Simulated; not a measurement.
The reference is SiO2 in the rutile structure (space group P4_2/mnm, No. 136).

Space group P4₂/mnm (No. 136); a = b = 4.2359 Å, c = 2.6899 Å, α = β = γ = 90.00°

```
atom  site  symmetry       x       y       z
----  ----  --------  ------  ------  ------
Si      2a      m.mm  0.0000  0.0000  0.0000
O       4g      m.2m  0.1930  0.1930  0.5000
```

Calculations: PBE (PAW, scalar-relativistic without spin-orbit coupling), earlier PAW set.

Carriers are added at fixed cell with a uniform background, and the atoms are relaxed; the runs are not spin-polarised, so magnetism of the holes was not tested; the Fermi–Dirac width is that of 300 K.

One change was made to it. Results:

```csv
quantity,base,after
gap between the host's bands,5.05 eV,5.45 eV
Fermi level relative to the doped band's edge (positive inside the band; to 0.05 eV),–,+1.00 eV
gap character,direct at Γ,direct at Γ
```

Q: Which change produced these results?
A) holes 3.0×10^21 cm⁻³
B) electrons 2.0×10^22 cm⁻³
C) holes 2.0×10^22 cm⁻³
D) holes 5.0×10^21 cm⁻³

A: C, holes 2.0×10^22 cm⁻³. For comparison, the Fermi level from band edge in the other runs: holes 3.0×10^21 cm⁻³ gives +0.45 eV; electrons 2.0×10^22 cm⁻³ gives +2.35 eV; holes 5.0×10^21 cm⁻³ gives +0.60 eV.

Carriers are added with a uniform compensating background; total energy and stress of such cells depend on the potential's zero and are not compared; many-body gap narrowing is missing at this level. Stability against distortions was not tested.
